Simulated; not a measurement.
**What strain tensor (xx, yy, zz, yz, xz, xy) = (−0.75, +0.07, −0.87, +0.13, −0.33, −0.66) % does to BaTiO3**

Start from BaTiO3 in the cubic perovskite structure (space group Pm-3m, No. 221; a = 3.994 Å). Axes: x, y, z lie along the cube axes.

The change: the symmetric strain tensor [-0.0075 -0.0065 -0.0033; -0.0065 0.0007 0.0013; -0.0033 0.0013 -0.0087], atoms relaxed at fixed cell.

Calculations: r2SCAN (PAW, no spin-orbit coupling), earlier PAW set. Γ-centred 8×8×8 mesh, Fermi–Dirac width 0.05 eV.

The shortest interatomic distance shrinks by 1.7 pm to 198.0 pm and the energy increases by 3.4 meV/atom. The pressure (mean of the normal stresses, compression positive) goes from zero to 2.96 GPa and the band gap is nearly the same (2.18 eV before, 2.17 eV after). The gap character is indirect, R → Γ and the smallest direct gap drops by 0.05 eV (2.28 eV → 2.23 eV). The electron mass amounts to 1.0 mₑ along x, 0.55 mₑ along y, 0.50 mₑ along z (at Γ) and the stress (xx, yy, zz, yz, xz, xy; compression positive) is (3.46, 1.70, 3.71, -0.35, 0.90, 1.79) GPa.

Effective masses come from finite differences of ±0.01 Å⁻¹. No phonon test of stability was made. The final runs are not spin-polarised. Many cubic perovskites are stable only at high temperature; tilts and polar distortions were not tested. This is not the structure that BaTiO3 has at room temperature and ambient pressure. Labels are those of the standard path for the cell's own space group.
